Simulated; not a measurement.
**A computed series for FeS2: pressure series**

The reference is FeS2 (space group Pa-3, No. 205; non-magnetic).

```
FeS2
1.0
    5.40354     0.00000     0.00000
    0.00000     5.40354     0.00000
    0.00000     0.00000     5.40354
Fe S
4 8
Direct
  0.00000   0.00000   0.00000
  0.50000   0.50000   0.00000
  0.00000   0.50000   0.50000
  0.50000   0.00000   0.50000
  0.38261   0.38261   0.38261
  0.88261   0.11739   0.61739
  0.61739   0.88261   0.11739
  0.11739   0.61739   0.88261
  0.61739   0.61739   0.61739
  0.11739   0.88261   0.38261
  0.38261   0.11739   0.88261
  0.88261   0.38261   0.11739
```

Cell and atoms are relaxed at each pressure.

Levels (PAW, earlier PAW set): PBE (420 eV, no SOC); r2SCAN (500 eV, no spin-orbit coupling).

The base cell above is that of PBE; each level relaxes its own structures.

| case | lattice parameter a, PBE | lattice parameter a, r2SCAN |
|---|---|---|
| pressure −2 GPa | 5.427 Å | 5.428 Å |
| pressure −1 GPa | 5.415 Å | 5.416 Å |
| pressure 0.9 GPa | 5.393 Å | (withheld) |
| pressure 2.1 GPa | 5.380 Å | 5.380 Å |
| pressure 4.5 GPa | 5.355 Å | (withheld) |
| pressure 9 GPa | 5.313 Å | (withheld) |
| pressure 15 GPa | 5.263 Å | 5.263 Å |
| pressure 22.5 GPa | 5.208 Å | 5.208 Å |
| pressure 30 GPa | 5.161 Å | (withheld) |

Question: What belongs in the blanks?

Answer: 
- pressure 0.9 GPa, lattice parameter a, r2SCAN: 5.394 Å
- pressure 4.5 GPa, lattice parameter a, r2SCAN: 5.355 Å
- pressure 9 GPa, lattice parameter a, r2SCAN: 5.313 Å
- pressure 30 GPa, lattice parameter a, r2SCAN: 5.161 Å

The two levels differ by at most about 0.001 Å. They put the cases in the same order.

Load acts through the strain it causes; cell and atoms are relaxed under it. Stability against distortions was not tested. No other phases were tried under pressure. Seeded moments were not kept for the base. All final runs are without spin polarisation.
